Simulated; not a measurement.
# A computed series for Nb: point defects

The reference is a 12-atom supercell of Nb in the bcc (W type) structure (space group Im-3m, No. 229) at its relaxed geometry.

```
Nb
1.0
   -3.30269     3.30269     3.30269
    3.30269    -3.30269     3.30269
    4.95404     4.95404    -1.65135
Nb
12
Direct
  0.00000   0.00000   0.00000
  0.00000   0.50000   0.00000
  0.50000   0.00000   0.00000
  0.50000   0.50000   0.00000
  0.33333   0.33333   0.33333
  0.16667   0.16667   0.66667
  0.33333   0.83333   0.33333
  0.16667   0.66667   0.66667
  0.83333   0.33333   0.33333
  0.66667   0.16667   0.66667
  0.83333   0.83333   0.33333
  0.66667   0.66667   0.66667
```

One neutral defect a cell, atoms relaxed at fixed cell.

Method: DFT with r2SCAN, PAW potentials and a 500 eV plane-wave cutoff, no spin-orbit coupling.

| case | largest displacement of a host atom from its site in the perfect cell | pressure |
|---|---|---|
| perfect supercell | – | 0.3 GPa |
| Zr on a Nb site, symmetric start | 0.06 Å | 3.4 GPa |
| Nb vacancy | 0.17 Å | -5.4 GPa |
| H interstitial (started 1.74 Å from the nearest host atom) | 0.07 Å | 3.0 GPa |
| Nb interstitial (started 1.74 Å from the nearest host atom) | 1.02 Å | 22.5 GPa |

In so small a cell the defect repeats every few ångströms: this is an ordered compound, not a dilute defect. The Zr defect had a symmetric start, kept the site's symmetry and may sit on a saddle. The vacancy and the H interstitial started slightly shaken; the Nb interstitial started unshaken, at a point without symmetry. The final runs are not spin-polarised. All four defect cells have an odd electron count, run here without spin.
